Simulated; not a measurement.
A set of related cells and their work function (top / bottom face where they differ).

Cell A: a slab of W (bcc, Im-3m) cut along (110), 15 atoms, oblique cell of 6.37 × 2.76 Å (14.3 Å²), symmetry P1 within 0.02 Å, 14.6 Å thick under 16 Å of vacuum, in-plane vectors held at the crystal's; planes from bottom to top: W2 × 7 | O; added, foreign or displaced atoms, above the top plane: O bound to 3 W at 2.05–2.08 Å; spin state with PBE: run without spin, k-point mesh 9×20×1.
```
CELL_PARAMETERS angstrom
      6.36741     0.00000     0.00000
      1.59185     2.25122     0.00000
      0.00000     0.00000    30.74253
ATOMIC_POSITIONS crystal
  W  0.99918 0.00132 0.26255
  W  0.49912 0.00293 0.26255
  W  0.74890 0.00225 0.33311
  W  0.24884 0.00258 0.33319
  W  0.99869 0.00363 0.40665
  W  0.49923 0.00124 0.40658
  W  0.74835 0.00339 0.48003
  W  0.24893 0.00133 0.47969
  W  0.99960 0.99717 0.55302
  W  0.49808 0.00690 0.55312
  W  0.75110 0.99209 0.62588
  W  0.24919 0.99691 0.62724
  W  0.99771 0.01505 0.69973
  W  0.51044 0.94510 0.69792
  O  0.19429 0.26143 0.73724
```

Cell B: a slab of W (bcc, Im-3m) cut along (110), 8 atoms, oblique cell of 3.18 × 2.76 Å (7.2 Å²), symmetry Cm within 0.02 Å, 14.6 Å thick under 16 Å of vacuum, in-plane vectors held at the crystal's; planes from bottom to top: W × 7 | O; added, foreign or displaced atoms, above the top plane: O bound to 3 W at 2.01–2.09 Å; spin state with PBE: run without spin, k-point mesh 18×20×1.
```
W7O
1.0
    3.18370     0.00000     0.00000
    1.59185     2.25122     0.00000
    0.00000     0.00000    30.74253
W O
7 1
Direct
  0.99599   0.00793   0.26245
  0.49579   0.00838   0.33302
  0.99550   0.00894   0.40648
  0.49557   0.00882   0.47975
  0.99683   0.00639   0.55277
  0.50356   0.99304   0.62648
  0.02127   0.95754   0.69959
  0.37883   0.24228   0.73860
```

Plane-wave PAW calculations with the program, its default PAW set, cutoff 420 eV, 500 eV for r2SCAN. The structures are at rest with PBE, within the held lattices; other levels are single points on them. Neutral cells; Fermi-Dirac smearing of at most 0.10 eV in the solids, energies taken to zero width. The lattices are those relaxed with PBE, so at other levels the solids can be strained, which adds to the spread. Cells are local rest points, mostly with their start's symmetry. Spin-orbit coupling is left out. No Hubbard U is applied. Values are for these cell sizes. A dispersion term ran beside these levels; it doesn't touch the electrons. Vacuum level less Fermi level; the slabs are metallic.

Task: Predict the work function (top / bottom face where they differ) (eV) of each cell with PBE.

Result: 
| system | PBE |
|---|---|
| A | 5.07 / 4.79 |
| B | 6.31 / 4.79 |

With PBE the top face's value of B exceeds that of A by 1.24 eV.

Task: How do the other levels compare?

Result: 
```json
[
 {"system": "A", "r2SCAN": "5.14 / 4.85"},
 {"system": "B", "r2SCAN": "6.55 / 4.85"}
]
```

With r2SCAN the top face's value of B exceeds that of A by 1.41 eV.
